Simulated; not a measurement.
Structures of equal composition on the (110) surface of silicon: Ge on all surface atoms, H on every dangling bond; Ge on all atoms bonded under the surface atoms, H on every dangling bond. The slabs share one bottom face, and each structure is named by its start. These are constructed structures in small cells; real faces may alloy, dewet or reconstruct in larger ones, and not all known structures of the face are among them. Slabs of about 16 Å, Fermi-Dirac smearing of 0.025 eV. Bottom of the slabs: silicon without Ge, H on every dangling bond, free to relax. Relaxed from the named starts with such symmetry as they have, on meshes of like density; energies extrapolated to zero smearing; spin only where a row says so; no spin-orbit coupling, no U. Brackets mark spin-polarised runs, whose order is one that fits the cell. Where a second, spin-polarised start was run, the lower counts.

These are PBE (plane waves to 420 eV, PAW) values and carry that method's errors.

Problem. Rank these by energy per 1x1 cell (lowest first), as PBE gives it.

Solution. Ge on all atoms bonded under the surface atoms, H on every dangling bond (0.000 eV), Ge on all surface atoms, H on every dangling bond (0.231 eV)
